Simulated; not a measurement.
## Worked example: self-consistent single point of Li2NiO2 (P3m1, 5 atoms in the cell) in the unnamed code

Method of the run: LDA (PW92), default PAW files made with PBE (plane waves; the unnamed code).

The input file:

Unnamed-code input:
```yaml
# Li2NiO2
crystal:
  lattice:
    - [3.105470, 0.000000, 0.000000]
    - [-1.552735, 2.689416, 0.000000]
    - [0.000000, 0.000000, 5.013623]
  atoms:
    - { symbol: Li, position: [0.333333, 0.666667, 0.867743] }
    - { symbol: Li, position: [0.666667, 0.333333, 0.142230] }
    - { symbol: Ni, position: [0.000000, 0.000000, 0.500000], spin: 2.0 }
    - { symbol: O, position: [0.666667, 0.333333, 0.734030] }
    - { symbol: O, position: [0.333333, 0.666667, 0.265970] }
basis:
  ecutwfc: 420.0
kpoints:
  mp_grid: { grid: [9, 9, 5] }
hamiltonian:
  xc: lda
  pseudopotentials: { kind: paw }
magnetization:
  spin_polarized: true
scf:
  occupations: { method: fermi_dirac, width: 0.02 }
output:
  forces: true
  eigenvalues: true
  stress: true
```

Log, with long lists cut:

```
WARN the atoms were moved onto the symmetric positions of the space group found under crystal.symmetry.tolerance 1.0e-5 (fractional …
WARN dft: RAYON_NUM_THREADS=1 ignored (pool sized by the plan → 1); use --threads N
Pseudopotentials: kind: paw
Pseudopotential: Li, paw, valence charge 3
Pseudopotential: Ni, paw, valence charge 18
Pseudopotential: O, paw, valence charge 6
Crystal: 5 atoms, lattice volume = 41.873 Å³
Basis set: ecut = 420 eV, 833 PW (Γ)
Bands: 24, of which v1, the nominal top of the filled ones, is band 18 counted from 1 (17 counted from 0)
Symmetry: 6 space group operations
Space group: P3m1 (ITA 156), of the structure as read, at distance tolerance 3.5e-5 Å
Magnetic group: BNS 156.49 (UNI 1279), of the structure as read, at distance tolerance 3.5e-5 Å
k-points: 50 of 405 (time reversal used)
PAW frozen core: Ni, regenerated for the run's functional, and the local potential with it
PAW frozen core: O, regenerated for the run's functional, and the local potential with it
Initial density: superposition of atomic densities (chi_scale 0.1, normalization cell, long waves kept (reshape's long-wave potential 0.06 eV rms))
Starting moments: Σ|m| = 2 μB on 1 of 5 sites
Initial wavefunctions: pseudopotential atomic-orbital guess
Eigensolver: davidson
Functional: x = slater, c = lda
SCF iter   1: F=—  HF=-7289.432474 eV  |F-HF|=—  |Δ(HF+E_count)|=         —  Δρ=1.62e-1 (↑7.28e-2 ↓1.62e-1)  dr2=1.33e1  dr2_m=1.03e0  M=1.979 μB ∫|m|=1.981 μB  β_m=0.30  ethr=3.10e-3  ⟨swp⟩=5.0  Hψ=9508  notcnv=0
Mixer restart at iter 1: flushing history
all-band conjugate gradients solve this SCF's bands
preconditioner: auto → Resta (q_TF=auto, 2.660 Å⁻¹)
spin=Collinear: Resta preconditioning applied to the charge; magnetization (m = ρ↑ − ρ↓) channel mixes plain (no charge-response kernel on spin).
SCF iter   2: F=—  HF=-7288.970779 eV  |F-HF|=—  |Δ(HF+E_count)|=   4.62e-1  Δρ=4.88e-2 (↑2.28e-2 ↓4.88e-2)  dr2=7.77e-1  dr2_m=2.24e-1  M=2.000 μB ∫|m|=2.015 μB  β_m=0.33  ethr=3.10e-3  ⟨swp⟩=3.1  Hψ=5906  notcnv=0  defer=124
SCF iter   3: F=—  HF=-7288.906861 eV  |F-HF|=—  |Δ(HF+E_count)|=   6.39e-2  Δρ=3.34e-2 (↑1.53e-2 ↓3.34e-2)  dr2=4.13e-1  dr2_m=9.91e-2  M=2.000 μB ∫|m|=2.022 μB  β_m=0.54  ethr=2.16e-3  ⟨swp⟩=1.6  Hψ=3397  notcnv=0  defer=149
SCF iter   4: F=—  HF=-7288.958402 eV  |F-HF|=—  |Δ(HF+E_count)|=   5.15e-2  Δρ=4.83e-3 (↑4.83e-3 ↓3.86e-3)  dr2=1.42e-2  dr2_m=2.31e-3  M=2.000 μB ∫|m|=2.044 μB  β_m=0.77  ethr=1.15e-3  ⟨swp⟩=2.1  Hψ=3926  notcnv=0  defer=158
SCF iter   5: F=—  HF=-7288.963684 eV  |F-HF|=—  |Δ(HF+E_count)|=         —  Δρ=2.53e-3 (↑1.93e-3 ↓2.53e-3)  dr2=4.40e-3  dr2_m=6.83e-5  M=2.000 μB ∫|m|=2.052 μB  β_m=0.77  ethr=3.95e-5  ⟨swp⟩=2.0  Hψ=4233  notcnv=0  defer=160
Mixer restart at iter 5: flushing history
SCF iter   6: F=—  HF=-7288.964761 eV  |F-HF|=—  |Δ(HF+E_count)|=   1.08e-3  Δρ=3.08e-3 (↑1.89e-3 ↓3.08e-3)  dr2=6.25e-3  dr2_m=2.73e-4  M=2.000 μB ∫|m|=2.052 μB  β_m=0.57  ethr=1.22e-5  ⟨swp⟩=2.1  Hψ=4659  notcnv=0  defer=160
SCF iter   7: F=—  HF=-7288.962901 eV  |F-HF|=—  |Δ(HF+E_count)|=   1.86e-3  Δρ=4.81e-4 (↑4.81e-4 ↓4.56e-4)  dr2=3.14e-4  dr2_m=1.64e-5  M=2.000 μB ∫|m|=2.053 μB  β_m=0.69  ethr=1.22e-5  ⟨swp⟩=2.0  Hψ=4539  notcnv=0  defer=160
SCF iter   8: F=—  HF=-7288.962939 eV  |F-HF|=—  |Δ(HF+E_count)|=   3.81e-5  Δρ=2.18e-4 (↑1.69e-4 ↓2.18e-4)  dr2=7.45e-5  dr2_m=2.09e-6  M=2.000 μB ∫|m|=2.053 μB  β_m=0.78  ethr=8.72e-7  ⟨swp⟩=1.8  Hψ=2874  notcnv=0  defer=160
SCF iter   9: F=—  HF=-7288.962948 eV  |F-HF|=—  |Δ(HF+E_count)|=   9.38e-6  Δρ=1.22e-4 (↑3.33e-5 ↓1.22e-4)  dr2=5.65e-6  dr2_m=1.50e-6  M=2.000 μB ∫|m|=2.053 μB  β_m=0.89  ethr=2.07e-7  ⟨swp⟩=2.0  Hψ=2846  notcnv=0  defer=160
SCF iter  10: F=—  HF=-7288.962950 eV  |F-HF|=—  |Δ(HF+E_count)|=   1.47e-6  Δρ=4.55e-5 (↑3.53e-5 ↓4.55e-5)  dr2=1.70e-6  dr2_m=3.31e-8  M=2.000 μB ∫|m|=2.053 μB  β_m=0.86  ethr=1.57e-8  ⟨swp⟩=1.5  Hψ=2855  notcnv=0  defer=160
SCF iter  11: F=—  HF=-7288.962949 eV  |F-HF|=—  |Δ(HF+E_count)|=   4.96e-7  Δρ=2.02e-5 (↑4.96e-6 ↓2.02e-5)  dr2=1.65e-7  dr2_m=2.90e-8  M=2.000 μB ∫|m|=2.053 μB  β_m=0.93  ethr=4.73e-9  ⟨swp⟩=2.2  Hψ=3616  notcnv=0  defer=160
SCF iter  12: F=—  HF=-7288.962949 eV  |F-HF|=—  |Δ(HF+E_count)|=   3.39e-8  Δρ=6.55e-6 (↑2.90e-6 ↓6.55e-6)  dr2=2.40e-8  dr2_m=2.40e-9  M=2.000 μB ∫|m|=2.053 μB  β_m=0.91  ethr=4.57e-10  ⟨swp⟩=2.4  Hψ=3322  notcnv=0  defer=160
SCF iter  13: F=-7288.962949 eV  HF=-7288.962949 eV  |F-HF|=4.31e-10  |Δ(HF+E_count)|=  4.40e-10  Δρ=9.38e-7 (↑5.16e-7 ↓9.38e-7)  dr2=6.59e-10  dr2_m=3.68e-11  M=2.000 μB ∫|m|=2.053 μB  ethr=6.67e-11  ⟨swp⟩=7.0  Hψ=9505  notcnv=0
SCF 1 converged in 13 iterations: F = -7288.962949 eV  dr2 = 6.59e-10
SCF converged after 13 iterations
Magnetization: 2.0000 μB (19.0000 up, 17.0000 down)
Absolute magnetization: 2.0529 μB (∫|ρ↑−ρ↓|, with the PAW one-centre terms)
Spin contamination: 0.0031 ħ² per cell (⟨S²⟩ above its minimum at these occupations)
Per-site moments (μB) at R_I (Å): [(0.007312003772935439, 0.7895972204651309), (0.006758777329872123, 0.7826122492307469), (1.492611535393203, 0.8838837038742625), (0.2184728079234129, 0.7895972204651309), (0.2107620791388016, 0.7826122492307469)]
Free energy (F): -7288.962949 eV
Harris-Foulkes:  -7288.962949 eV  (|F-HF|=4.31e-10)
Internal energy: -7288.962949 eV  (E = F + TS)
E sigma→0 (E₀):  -7288.962949 eV
Fermi energy:    8.793348 eV
--- Per-component energies (eV) ---
  E_band       = -578.209314
  E_kinetic    = 672.648936
  E_local      = -5637.180429  (includes V_loc(G=0)·N_el)
  E_nonlocal   = 679.988429
  E_hartree    = 2327.917340
  E_xc         = -250.063541
  E_vxc        = -322.666713  (∫ρ·V_xc dr)
  E_paw        = -1897.492811  (= ΣΔE_a)
  E_vpaw       = -626.840320  (= ΣTr[D̂ρ^β])
  E_aug_tail   = 0.005177  (compensation charges beyond the density's cutoff)
  E_ewald      = -3185.414014
  E_core_change = 0.627963  (= ΣΔE_core)
  E_smearing   = -0.000000  (= −TS)
  E_closure    = 0.000000  (closes the sum)
  Σ components = -7288.962949   (vs F -7288.962949, Δ=0.00e0)
--- Forces (eV/Å), atoms counted from 1 ---
  atom   1  Li    -0.00000000    -0.00000000    -0.54861687
  atom   2  Li     0.00000000     0.00000000     0.35710139
  atom   3  Ni     0.00000000     0.00000000     0.13688986
  atom   4  O      0.00000000    -0.00000000    -0.20008093
  atom   5  O      0.00000000     0.00000000     0.25471745
  max |Σ_I F_I| component: 1.09e-5 eV/Å
--- Stress (GPa, compression-positive) ---
       -9.248414       0.000000      -0.000000
        0.000000      -9.248414      -0.000000
       -0.000000      -0.000000     -10.593518
  P = ⅓ Tr σ = -9.6968 GPa (-96.968 kbar)
  The stress holds the Pulay correction. Without it, at fixed plane waves, as pw.x and ABINIT print it: P = -10.5177 GPa
--- Band table (eV; the first three rows and the last of 100) ---
  k-point 0 ↑: bands = ["-94.6600", "-55.4627", "-55.4627", "-55.4559", "-35.0349", "-34.8042", "-9.8361", "-8.9777", "2.2072", "3.9372", "3.9372", "6.1432", "6.1432", "6.3431", "6.4801", "6.4801", "6.8894", "8.1003", "8.1003", "11.2123", "15.2397", [...]
  k-point 1 ↑: bands = ["-94.6600", "-55.4627", "-55.4627", "-55.4559", "-35.0346", "-34.8046", "-9.8179", "-9.0106", "2.4671", "3.9606", "3.9606", "5.8231", "6.0692", "6.0692", "6.4819", "6.4819", "6.9778", "8.1608", "8.1608", "11.6486", "14.8231", [...]
  k-point 2 ↑: bands = ["-94.6600", "-55.4627", "-55.4627", "-55.4559", "-35.0339", "-34.8052", "-9.7855", "-9.0667", "3.0717", "4.0000", "4.0000", "4.9251", "5.9559", "5.9559", "6.4811", "6.4811", "7.0389", "8.2526", "8.2526", "12.5678", "13.9618", [...]
  k-point 49 ↓: bands = ["-92.8315", "-53.7050", "-53.6931", "-53.6931", "-34.8963", "-34.8645", "-8.6827", "-8.5925", "3.2793", "3.8007", "3.8323", "3.9890", "5.1343", "5.1753", "7.9096", "8.1636", "8.1701", "9.6880", "9.6974", "14.9078", [...]
```

The run converged in 13 iterations.

The starting cell comes from a database of computed structures (which also holds hypothetical and non-ambient phases and stackings), without a prior relaxation at this level. Its lattice was rescaled by up to half a per cent. One atom was moved a little off its site on purpose. With one magnetic atom in the cell only a parallel order is possible. With a pressure of about -10 GPa the cell is away from its equilibrium volume at this level. The unnamed code's pressure includes its estimate of the finite-basis (Pulay) stress. Without the estimate this run gives -10.52 GPa.
